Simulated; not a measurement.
System: InSeBr (model structure, from the BiTeI type, P3m1, No. 156). Method: HSE06 (plane waves, PAW).

Numerical settings: plane-wave cutoff 460 eV, 9×9×4 k mesh (along the axes of the cell as run), Fermi–Dirac smearing 0.01 eV, scalar-relativistic PAW data made under PBE.

Cell (relaxed with PBE-D3(BJ)):

Space group P3m1 (No. 156); a = 3.961 Å, b = 3.961 Å, c = 6.210 Å, α = 90.00°, β = 90.00°, γ = 120.00°

```tsv
atom	site	symmetry	x	y	z
In	1a	3m.	0.0000	0.0000	0.9137
Se	1c	3m.	0.6667	0.3333	0.6980
Br	1b	3m.	0.3333	0.6667	0.2077
```

Give the computed band gap.


band gap: 2.43 eV (on the SCF k mesh)

Note: the cell keeps the symmetry of its start, so it can be a saddle point; cell and atoms aren't relaxed at this level (largest force 0.40 eV/Å); the spacing of the layers is that of the PBE-D3(BJ) relaxation, which includes dispersion.

Spin–orbit coupling is not included.

A model structure was made by putting elements into a prototype or built by hand; it is no filed structure, need not be a known phase, and can be a saddle point held by its symmetry.
